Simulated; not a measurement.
Consider PbTiO3 (space group P4mm, No. 99; a = 3.860 Å, c = 4.260 Å). Axes: x, y, z lie along a, b, c of the conventional cell.

Perturbation: uniaxial stress, 2 GPa compression along z, with the cell and atoms free to relax against it.

Levels (PAW): PBEsol (420 eV, no spin-orbit coupling); r2SCAN (500 eV, no SOC); HSE06 (420 eV, without spin-orbit coupling).

One geometry, relaxed with PBEsol, under each level:

| level | band gap | lowest conduction level above the VBM at special points | pressure |
|---|---|---|---|
| PBEsol | 1.64 eV | Γ 1.64 eV; Z 1.64 eV; X 2.53 eV; R 3.09 eV | 6.7 kbar |
| r2SCAN | 1.98 eV | Γ 1.98 eV; Z 1.98 eV; X 2.85 eV; R 3.40 eV | 28.6 kbar |
| HSE06 | … | … | – |

Task: Give the withheld HSE06 results.

Result: 
- HSE06, band gap: 2.83 eV
- HSE06, lowest conduction level above the VBM at special points: Γ 2.83 eV; Z 2.84 eV; X 3.70 eV

Single points use the geometry relaxed with PBEsol. Their cutoffs differ, which shifts pressures a little. The hybrid gap comes from the SCF mesh plus the semilocal run's edge points and a few special points and is an upper bound. Spin-orbit coupling, missing from the scalar runs, can matter with Pb. Load acts through the strain it causes; cell and atoms are relaxed under it. Stability under load was not tested beyond the relaxation. All final runs are without spin polarisation.
